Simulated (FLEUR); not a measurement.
# Short convergence ladders for a (001) slab of WSi2 (cut from a parent of space group no. 139; 6 atoms in the cell)

```
CELL_PARAMETERS angstrom
      3.20037     0.00000     0.00000
      0.00000     3.20037     0.00000
      0.00000     0.00000    20.47942
ATOMIC_POSITIONS crystal
  Si 0.50000 0.50000 0.65819
  Si 0.00000 0.00000 0.34181
  W  0.00000 0.00000 0.59530
  Si 0.00000 0.00000 0.46760
  Si 0.50000 0.50000 0.53240
  W  0.50000 0.50000 0.40470
```

Base method: PBE, all-electron FLAPW (FLEUR, film geometry), scalar-relativistic valence in FLEUR.

Base settings: Kmax = 3.7 1/bohr; GmaxXC = 14.8 1/bohr; xcFunctional = pbe; jspins = 1; l_soc = F; mode = hist; fermiSmearingEnergy = 0.00367493 Htr; mesh (inpgen div1-3) = 5 5 1; inpgen gamma flag = false; Gmax = 14.8 1/bohr.

**The k-point mesh**

Moved along: kpt_gamma.

Only quantities that move along the ladder and can be compared are tabulated.

| kpt_div | free energy less the last step's (meV/atom) | largest difference of a force vector from the last step's (eV/Å) |
|---|---|---|
| 2 2 1 | 163.75 | 2.173 |
| 3 3 1 | 71.73 | 0.296 |
| 4 4 1 | 21.82 | 0.092 |
| 5 5 1 | 2.06 | 0.091 |
| 7 7 1 | 1.18 | 0.044 |
| 9 9 1 | 0.51 | 0.022 |
| 10 10 1 | 0.62 | 0.015 |
| 14 14 1 | 0.00 | 0.000 |

Coarsest kpt_div that holds the free energy within 5 meV/atom of the last step, with all finer ones: 5 5 1; the step before is off by 22 meV/atom.

Coarsest kpt_div that holds the forces within 0.02 eV/Å: not settled: the last two steps still differ by 0.015 eV/Å, over half the tolerance, so the ladder does not show it.

**The setting dVac**

Moved along: dTilda.

The mesh stays at the base's, so the ladder's end is converged at best in this setting alone.

Only quantities that move along the ladder and can be compared are tabulated.

| dVac | free energy less the last step's (meV/atom) |
|---|---|
| 17.56 bohr | -2.24 |
| 18.06 bohr | -1.60 |
| 18.56 bohr | -1.96 |
| 20.06 bohr | -0.85 |
| 21.06 bohr | -0.44 |
| 23.06 bohr | 0.00 |

State of the free energy at the end of the ladder: still drifting one way, by 0.85 meV/atom over the last two steps, so the last step is no safe reference.

On the base run: the starting cell has typed, rounded lattice constants, without a prior relaxation at this level. The slab is cut from that crystal, and its faces are unrelaxed. Its lattice was rescaled by up to half a per cent. Spin polarisation is off. Values depend on the basis (sphere radii, cutoffs, local orbitals), which need not be converged.
